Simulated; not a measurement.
Start of a relaxation of a (4,1) carbon nanotube:

```xyz
28
Lattice="15.0000 0.0000 0.0000 0.0000 15.0000 0.0000 0.0000 0.0000 6.5244" Properties=species:S:1:pos:R:3 pbc="T T T"
C      9.2785     7.7681     5.1263
C      8.8184     8.7233     6.0584
C      9.2187     8.0301     3.7282
C      7.6344     9.2935     5.5924
C      8.3993     9.0576     3.2622
C      7.3656     9.2935     4.1943
C      8.9860     8.5132     0.9321
C      8.1571     9.1742     1.8641
C      5.7813     8.0301     6.0584
C      6.1816     8.7233     3.7282
C      5.7215     7.7681     4.6603
C      6.8429     9.1742     1.3981
C      6.0140     8.5132     2.3302
C      6.6007     9.0576     0.0000
C      6.0140     6.4868     4.1943
C      6.8429     5.8258     5.1263
C      5.7215     7.2319     1.8641
C      6.1816     6.2767     2.7962
C      5.7813     6.9699     0.4660
C      8.1571     5.8258     4.6603
C      8.9860     6.4868     5.5924
C      7.3656     5.7065     2.3302
C      8.3993     5.9424     3.2622
C      6.6007     5.9424     0.0000
C      7.6344     5.7065     0.9321
C      9.2187     6.9699     2.7962
C      8.8184     6.2767     0.4660
C      9.2785     7.2319     1.3981
```

Computed with PBE (plane waves to 420 eV, PAW). Mesh 1×1×12. No spin polarisation. It repeats along c; a and b span vacuum. An idealised model, rolled from the flat sheet. Fermi–Dirac width 0.05 eV. Atoms and the period are free.

What does it relax into, and how much energy is released?

The free energy falls by 1.771 eV a period.

```xyz
28
Lattice="15.0000 0.0000 0.0000 0.0000 15.0000 0.0000 0.0000 0.0000 6.5017" Properties=species:S:1:pos:R:3 pbc="T T T"
C      9.3621     7.7803     5.1004
C      8.8801     8.7810     6.0454
C      9.2993     8.0553     3.7233
C      7.6410     9.3777     5.5648
C      8.4418     9.1306     3.2428
C      7.3590     9.3777     4.1878
C      9.0560     8.5605     0.9207
C      8.1877     9.2530     1.8657
C      5.7007     8.0553     6.0293
C      6.1199     8.7810     3.7072
C      5.6379     7.7803     4.6522
C      6.8123     9.2530     1.3852
C      5.9440     8.5605     2.3301
C      6.5582     9.1306     0.0081
C      5.9440     6.4395     4.1716
C      6.8123     5.7470     5.1166
C      5.6379     7.2197     1.8496
C      6.1199     6.2190     2.7945
C      5.7007     6.9447     0.4725
C      8.1877     5.7470     4.6360
C      9.0560     6.4395     5.5810
C      7.3590     5.6223     2.3140
C      8.4418     5.8694     3.2589
C      6.5582     5.8694    -0.0081
C      7.6410     5.6223     0.9369
C      9.2993     6.9447     2.7784
C      8.8801     6.2190     0.4563
C      9.3621     7.2197     1.4013
```
